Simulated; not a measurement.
Cell and atoms of amorphous Si36P8O92:

```xyz
136
Lattice="12.2933 0.0061 0.0847 0.0061 12.0358 0.0157 0.0847 0.0157 12.9647" Properties=species:S:1:pos:R:3 pbc="T T T"
Si     4.7328     4.2674     2.1034
Si     3.9858     5.9643     4.6340
Si     5.8355     8.5782     4.6863
Si     4.2896     8.9756     0.6684
Si     0.7085     0.1903    11.7529
Si     5.6125    11.3523     5.8033
Si     2.7611     8.2792    10.9384
Si     0.2528     6.7389    11.0641
Si     4.0376     3.7115     9.9484
Si     5.9969     6.4511     0.7420
Si     7.5874     4.6091     2.3486
Si     0.1037    11.2610     1.6903
Si    11.0706     0.1615     9.4813
Si    10.3025     4.4710     0.8250
Si     3.3329     4.1444     7.1228
Si     7.3376     8.9978    10.2121
Si     8.5715     8.3631     3.8551
Si    10.8496     9.6209     8.6164
Si     0.5874     3.3155     1.6864
Si     6.1284     9.0235     7.5353
Si    11.7664     8.0931     6.4412
Si     0.3265     6.0736     1.0122
Si     9.9511     8.4289    11.3734
Si     9.6430     9.7255     1.3944
Si     8.9617     3.7169    11.2500
Si     4.8482    11.8683    12.6215
Si     1.7351     8.7231     2.1680
Si     2.9606     1.8449     1.1041
Si     1.4600     1.1272     3.4196
Si     6.4795     5.2312    10.8110
Si     1.2955     4.5528     9.2631
Si     7.7162     1.2821    12.6603
Si     9.8838    10.2523     5.9804
Si     5.0713     7.4992     9.6569
Si     3.0321    10.9611    10.4846
Si     8.4543     0.6891     5.0715
P     11.0013     3.0802     9.0748
P      2.4168     1.5146     9.7299
P      3.6371     1.6054     5.2608
P      9.4137     6.3445     5.9578
P      2.1442     8.0861     4.9990
P      9.1787     3.6614     4.6546
P      8.1454    12.0015    10.3078
P      7.7600     0.0077     2.2437
O      3.3514     8.6435     1.9802
O      6.9987     8.4824     3.5284
O     10.9870     5.8986     1.2758
O      1.1677     8.0895    11.0827
O     10.3885     3.4363     3.8591
O      4.4274     2.1274     4.1395
O      6.2724     3.7018     2.0897
O      3.6758     0.9053    12.9408
O      2.4929     6.6584     4.3976
O      7.6706    10.5366    10.6467
O      1.5635     2.5469     0.6200
O      0.7075     5.8781    12.3795
O      1.7630    11.0018    11.5336
O      4.3762     3.9960     8.3787
O      6.2324     0.6638    12.5969
O     11.3558     1.5673     8.7182
O      5.2755     4.1144    10.9108
O     11.6018     0.1121    11.0146
O      9.4389     8.5201     2.4794
O      9.4567    11.9099     9.4455
O      0.2248     0.2067     0.3610
O      1.8828     4.6893     7.7160
O      8.7131     0.3585    11.7276
O      8.3357    10.7257     1.5561
O      5.3725    10.1725     4.6777
O      4.4688    11.3275    11.1255
O     11.6743     8.3318     8.0535
O      1.4062     8.7962     3.7882
O     10.9246    10.6087     1.8121
O      8.7048     6.8170     7.1447
O      1.2135    10.0963     1.5021
O      5.6175     8.0318     0.7290
O      1.8299     2.2833     8.6151
O      6.3366    11.9715     2.5656
O     10.5777     3.8821     7.9296
O     11.3807     3.2778     1.1217
O      0.7985     2.5957     3.1439
O      3.8118     2.0774    10.2094
O      6.0534     6.2122     9.5879
O     10.9785     7.1744    11.3449
O      8.7071     0.3546     3.4659
O      7.9485     4.6587    10.4131
O      7.9600     2.7940    12.1615
O      4.8957     8.1673     8.1925
O      9.9077     9.1596    12.8445
O      9.6737    11.8763     5.8130
O     11.3305     9.4915     5.6753
O      4.6702     5.5785     1.1099
O      1.5143     1.4696    11.0410
O      3.0142     9.4873     9.8559
O      6.9813     0.2004     5.5450
O      2.1583     1.0460     4.9110
O     11.7563    10.9987     8.6272
O      0.6125     5.9984     9.6711
O      6.6163     5.9939    12.2433
O      2.6907     0.0288     9.2910
O      1.0547     4.8788     1.8452
O      7.1722     6.1319     1.8718
O      3.9511     5.2610     6.1034
O      5.8271     8.5791    10.6707
O      4.7658    10.5306     0.6135
O      5.7488    10.5927     7.2526
O      3.2963     2.6644     6.3810
O      4.2033     4.8055     3.5388
O     10.4344     9.4241    10.1713
O      6.5314     8.3243     6.1385
O      3.3890     8.6483    12.3841
O      3.8991     3.0866     1.4492
O      3.6364     7.0519    10.3042
O      8.1984     1.1572     1.2297
O      7.3665     8.9363     8.5966
O      8.4184     8.0296    10.9664
O      2.6480     0.8421     2.3447
O      8.9438     6.8878     4.5238
O      8.8703     9.5682     4.9169
O     10.0070     4.5212    12.1974
O     10.9644     6.7408     5.9348
O      0.3187    12.0332     3.1209
O      7.9118     4.3085     3.9408
O      5.0221     7.1851     4.3869
O      4.3212     0.3585     5.9794
O      2.5735     4.3668    10.2991
O     12.2775     3.6167     9.8258
O      8.6071     2.3316     5.3516
O      3.2409     8.8427     5.6202
O      7.1202     0.8571     9.7264
O      0.8738     7.5015     1.5365
O      8.9004     4.1655     1.5531
O      9.6243     9.8933     7.5538
O      1.0131     7.7421     6.0247
O      9.3643     4.7507     5.8181
O      9.9104     2.8437    10.2263
```

The numbers are results of PBE, scalar-relativistic without spin-orbit coupling (plane waves to 420 eV, PAW), not measurements.

The cell was made by melting and quenching with the CHGNet potential and then relaxed with DFT. O atoms were pushed apart under 1.9 Å during the dynamics, to hinder bonds among them. The hot cell started wider than the set density and was brought back towards it in steps. It is the lowest in DFT energy of 4 quenches. It is a model cell: composition and starting density were chosen by hand, and all elements were melted together. No dispersion term was used. A short ab initio anneal came between quench and relaxation. Its density started from a set value of 2.36 and ended at 2.36 g/cm³. The quench (nominally 150 K/ps over its main leg) was far faster than any real one, so the model tends to hold more defects than a real film. One small periodic cell is one sample of the glass; other quenches scatter about these values. The volume was held where the preparation left it and the shape relaxed, at a PBE pressure of 1.7 GPa. Stress components on the final sampling reach 1.7 GPa.

Cut-offs for bonds: Si-Si 2.60 Å, Si-P 2.55 Å, Si-O 1.90 Å, P-P 2.50 Å, P-O 1.84 Å, O-O 1.58 Å. Two cations that share two anions don't count as bonded, nor two that share one unless they lie closer than Si-Si 2.38 Å, Si-P 2.33 Å, P-P 2.29 Å.

**Question.** Give the coordination numbers, mean bond lengths and angles.

**Answer.** 
| Item | Value |
|---|---|
| Mean coordination of Si by anions | 4.00 (36 with 4) |
| Mean coordination of P by anions | 4.00 (8 with 4) |
| Mean coordination of O | 1.91 (8 with 1, 84 with 2) |
| Mean Si-O bond | 1.635 Å (spread 0.017 Å, 144 counted) |
| Mean P-O bond | 1.560 Å (spread 0.055 Å, 32 counted) |
| Bond angle at Si | mean 109.4°, spread 4.5° |
| Bond angle at P | mean 109.2°, spread 6.1° |
| Bond angle at O | mean 135.0°, spread 14.3° |

**Question.** Which atoms depart from the most common coordination of their element?

**Answer.** O49 has 1 (P42 1.47 Å); O50 has 1 (P39 1.47 Å); O74 has 1 (P40 1.46 Å); O77 has 1 (P38 1.48 Å); O78 has 1 (P44 1.46 Å); O79 has 1 (P37 1.46 Å); O129 has 1 (P41 1.47 Å); O130 has 1 (P43 1.47 Å).

**Question.** List the pairs of like atoms that count as bonded by the rules above.

**Answer.** There are none by these rules.
